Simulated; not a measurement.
System: SiF4 (I-43m, No. 217, 5 atoms in the cell). Method: PBE0 (plane waves, PAW).

Settings: plane-wave cutoff 460 eV, 6×6×6 k mesh, Fermi–Dirac smearing 0.01 eV, scalar-relativistic PAW data made under PBE.

Cell (measured lattice):

Space group I-43m (No. 217); a = 5.459 Å, b = 5.459 Å, c = 5.459 Å, α = 90.00°, β = 90.00°, γ = 90.00°

```
atom  site  symmetry       x       y       z
----  ----  --------  ------  ------  ------
Si      2a      -43m  0.0000  0.0000  0.0000
F       8c       .3m  0.3350  0.3350  0.3350
```
(The calculation used a cell of 5 atoms; values per cell refer to that cell.)

Problem. Estimate the band gap and smallest direct gap on the k points sampled that the calculation returns.

Solution. 
band gap: 11.07 eV (on the SCF k mesh) (indirect)
smallest direct gap on the k points sampled: 11.64 eV

Note: cell and atoms aren't relaxed at this level (largest force component 0.05 eV/Å, pressure 0.2 GPa).

Static lattice: no zero-point or thermal effects.

Cost on a shared machine: very roughly 2.1 core-minutes.
